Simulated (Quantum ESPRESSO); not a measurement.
σxx against uniaxial strain in cubic perovskite BaZrO3 (space group 221): C11 (Quantum ESPRESSO, PBE)

```
CELL_PARAMETERS angstrom
      4.16859     0.00000     0.00000
      0.00000     4.23207     0.00000
      0.00000     0.00000     4.23207
ATOMIC_POSITIONS crystal
  Ba 0.00000 0.00000 0.00000
  Zr 0.50000 0.50000 0.50000
  O  0.50000 0.00000 0.50000
  O  0.00000 0.50000 0.50000
  O  0.50000 0.50000 0.00000
```

Level of theory: PBE, PSlibrary PAW (PBE) pseudopotentials (plane waves; Quantum ESPRESSO 7.5). Settings: ecutwfc = 72 Ry; ecutrho = 432 Ry; occupations = smearing; smearing = fd; degauss = 0.000734986 Ry; K_POINTS = automatic 10 10 10 0 0 0; conv_thr = 1e-10 Ry. The cell above is the first row's. The rows stretch one cube axis (x) by the strain ε and hold the other two. Stress is positive in tension. In all rows fractional positions and the k mesh are held.

| ε (%) | σxx (GPa) |
|---|---|
| -1.5 | ? |
| -1.0 | -2.85 |
| -0.5 | -1.28 |
| 0.0 | 0.21 |
| 0.5 | 1.62 |
| 1.0 | 2.95 |
| 1.5 | 4.21 |
| 2.0 | 5.41 |

Fit σxx of the 7 rows that show it with a parabola. Least squares gives σxx = 0.205 + 2.9005·ε - 0.1505·ε². Residuals (row less fit): -0.004, 0.003, 0.005, 0.002, -0.005, -0.007, 0.006; standard error 0.006 (degrees of freedom: 4). The slope at ε = 0, 2.9005 GPa per cent, gives C11 ≈ 100 × 2.9005 = 290 GPa, for the static lattice.

**Question.** Predict the withheld σxx at ε = -1.5 from the fit, and compare with the calculation.

**Answer.** σxx = 0.205 + 2.9005 × (-1.5) - 0.1505 × (-1.5)² = -4.484 GPa. The calculation gives -4.50 GPa, 0.016 GPa below the prediction (0.2 % of the range of σxx in the table). The row lies outside the fitted rows, so this is an extrapolation. From the scatter of the fitted rows alone, a prediction at this place has a standard error of 0.012 GPa, so the miss is 1.3 times that.

Carrying the step between the two nearest rows on in a straight line would have given -4.42, off by 0.08; series whose last step already gives the withheld value aren't shown. The reference cell has the volume at which an earlier scan in this program and functional put its minimum by a fit. The runs keep the symmetry of the cell, so they don't test it for distortions. The unstrained cell stands at a pressure of -0.21 GPa, and the constants belong to that pressure. By symmetry this strain leaves no force on the atoms; the largest in the rows is 0.000 eV/Å. Spin-orbit coupling is off. Cutoffs and mesh are single choices, not tested for convergence of this quantity. Series with a scatter that would blur these digits, or in which a gap closes, are not shown. Strain series were run only where this level's volume lies within 10 % of a first guess from the measured size.
